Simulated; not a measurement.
Consider N vacancy in WN (P-6m2), neutral cell. The step: one N atom jumps into the vacancy from a nearby N site; the atom moves 2.79 Å along (0.00, 0.00, -0.96) of the unit cell; the moving atom starts with neighbours 3 W at 2.17, 3 W at 2.24 Å and ends with 3 W at 2.17, 3 W at 2.24 Å. DFT values are from the program (plane-wave PAW, 420 eV unless said) in a cell of 54 host sites, spin-restricted, static, with no finite-size correction. The host's phase is taken as given; its stability against other phases was not computed. Forms of the defect that were not tried may lie lower. For the PBE band: the saddle point's order was not checked, and it lies on a symmetry element of the cell, where a band can be held.

```csv
Level,Forward barrier (eV),Cost of the band or of the saddle's single point
"CHGNet universal potential (has no charge state), its own band",1.50,-
"PBE, a 2×2×2 k-point mesh shifted by half a step along c, band relaxed",2.39,about 40 core-minutes (a rough figure)
"PBE, a 4×4×3 k-point mesh shifted by half a step along c, same geometries",2.18,about 9 core-minutes (a rough figure)
"r2SCAN at 500 eV, a 2×2×2 k-point mesh shifted by half a step along c, same geometries",(withheld),very roughly 3 core-minutes
```

Task: Complete the blanks.

Result: 
- r2SCAN at 500 eV, a 2×2×2 k-point mesh shifted by half a step along c, same geometries, Forward barrier (eV): 2.15

The program is an electronic-structure code.
